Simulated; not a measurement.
## One system, several functionals: LiF (rock salt), {110} plane, cut in the gap of 1.44 Å between FLi and FLi layers, slip along <001>

Plane waves (420 eV; r2SCAN 500 eV), PAW. Every level runs on PBE's geometry and lattice, references too; where a level's own lattice differs, its energies carry a bias. One fault in a tilted cell, atoms relaxed along the normal alone, height held. The relaxation kept the symmetry of its start, so a lower minimum of less symmetry isn't excluded. Γ-centred 7×9×2 mesh, Fermi-Dirac smearing of 0.05 eV. No spin-orbit coupling.

```
level   highest fault energy of the shifts 1/6, 1/3, 1/2 and 2/3 (J/m²)  pressure of the bulk reference at PBE's lattice (GPa)  cost of a single point against PBEsol's (rough)
------  ---------------------------------------------------------------  -----------------------------------------------------  -----------------------------------------------
LDA                                                                1.98                                                   -8.1                                              0.9
PBEsol                                                             2.31                                                   -3.0                                                1
PBE                                                                2.49                                                    0.0                                      like PBEsol
r2SCAN                                                             2.40                                                   -4.0                                                2
```
